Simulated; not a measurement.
Total energies of slabs of the (110) face of RuAl (12.759 Å² a face), relaxed in the 1x1 cell at growing thickness on one mesh; they count from the potentials' own zero. For a series of one composition E(N) = N·e + 2γA once the faces are apart.

The numbers are results of PBE (plane waves to 420 eV, PAW), not measurements.

```json
[
 {"slab": "12 atoms", "atoms N": "12", "E (eV)": "-38501.236"},
 {"slab": "14 atoms", "atoms N": "14", "E (eV)": "-44918.731"},
 {"slab": "16 atoms", "atoms N": "16", "E (eV)": "?"},
 {"slab": "20 atoms", "atoms N": "20", "E (eV)": "-64171.131"},
 {"slab": "32 atoms", "atoms N": "32", "E (eV)": "-102675.953"}
]
```

Problem. Fit a straight line y = a·x + b by least squares to the 4 complete rows (x: atoms N; y: E (eV)).

Solution. the means are x̄ = 19.5000000 and ȳ = -62566.76275; Σ(x − x̄)² = 243.00 and Σ(x − x̄)(y − ȳ) = -779722.688, so a = -3208.73534 and b = ȳ − a·x̄ = 3.5764. The largest residual is 0.0126. The slope is the bulk energy an atom on this mesh, and γ = b/2A = 2.25 J/m² (1 eV/Å² = 16.02 J/m²); the thickest slab against a separate bulk run gives 2.23 J/m².

Problem. What does the line predict for the withheld row, 16 atoms, and what did the calculation give?

Solution. the line gives -51336.189; the calculation gave -51336.188, a miss of 0.001, well below the fitted rows' largest residual and no more than the rounding of the energies.
